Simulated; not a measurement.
```yaml
crystal:
  lattice:
    - [3.22997, 0.00000, 0.00000]
    - [-1.61498, 2.79723, 0.00000]
    - [0.00000, 0.00000, 5.21435]
  atoms:
    - { symbol: Zn, position: [0.66667, 0.33333, 0.50068] }
    - { symbol: Zn, position: [0.33333, 0.66667, 0.00068] }
    - { symbol: O, position: [0.66667, 0.33333, 0.87963] }
    - { symbol: O, position: [0.33333, 0.66667, 0.37963] }
```

Levels: band masses from PBEsol with spin-orbit coupling, rigid bands; dielectric response from the program with LDA.

Problem. How strongly do conduction electrons couple to polar optical modes here, and what mobility does that allow at 300 K?

Solution. electrons: mass 0.153 mₑ, α = 0.51, about 1430 cm²/(V·s) by the iterated Boltzmann equation for weak coupling (ε∞ 5.1, static ε 9.7, LO 69 meV).

Model: isotropic Fröhlich coupling of one parabolic band to one effective longitudinal optical (LO) phonon, from the dielectric constants and phonon modes at the zone centre, chosen so that α equals the sum over the polar modes. Acoustic, nonpolar, intervalley and impurity scattering are left out, and they lower the mobility further; with several valleys or bands the averaged mass is a rough stand-in. PBEsol's gap here is only 0.69 eV, far below the real one of ZnO, which makes the electron mass too light, and LDA tends to overestimate ε∞. Both make α low and the mobility high, so the mobility is no estimate of the measured one.
